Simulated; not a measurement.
Start from SrTiO₃ in the cubic perovskite structure (space group Pm-3m, No. 221; a = 3.936 Å). Axes: x, y, z lie along the cube axes.

(Cell as relaxed with PBE.)

Levels (PAW): PBE (420 eV, without spin-orbit coupling); r2SCAN (500 eV, no spin-orbit coupling).

Each level relaxes its own structure.

```json
[
 {"base": "volume per atom", "PBE": "12.20 Å³", "r2SCAN": "11.93 Å³"},
 {"base": "lattice parameter a", "PBE": "3.936 Å", "r2SCAN": "3.907 Å"},
 {"base": "band gap", "PBE": "1.84 eV", "r2SCAN": "2.26 eV"}
]
```

Now apply this change: tensile biaxial strain of 2.56 % in the plane normal to [001], as in epitaxy on a mismatched substrate; the out-of-plane cell vector and the atoms relax.

```json
[
 {"quantity": "shortest interatomic distance", "PBE": "1.939 Å", "r2SCAN": "[?]"},
 {"quantity": "mean in-plane stress (compression positive)", "PBE": "-7.9 GPa", "r2SCAN": "[?]"},
 {"quantity": "band gap", "PBE": "1.72 eV", "r2SCAN": "[?]"}
]
```

Task: Predict the r2SCAN column.

Result: 
- shortest interatomic distance, r2SCAN: 1.925 Å
- mean in-plane stress (compression positive), r2SCAN: -8.8 GPa
- band gap, r2SCAN: 2.12 eV

PBE's shortest interatomic distance lies 0.014 Å above r2SCAN's (0.7 %); PBE's in-plane stress lies 0.98 GPa above r2SCAN's; PBE's band gap lies 0.406 eV below r2SCAN's. Neither level is exact; r2SCAN is the comparison here, not a measurement.

Whether these cells are dynamically stable was not tested. The final runs are not spin-polarised. Many cubic perovskites are stable only at high temperature; tilts and polar distortions were not tested.
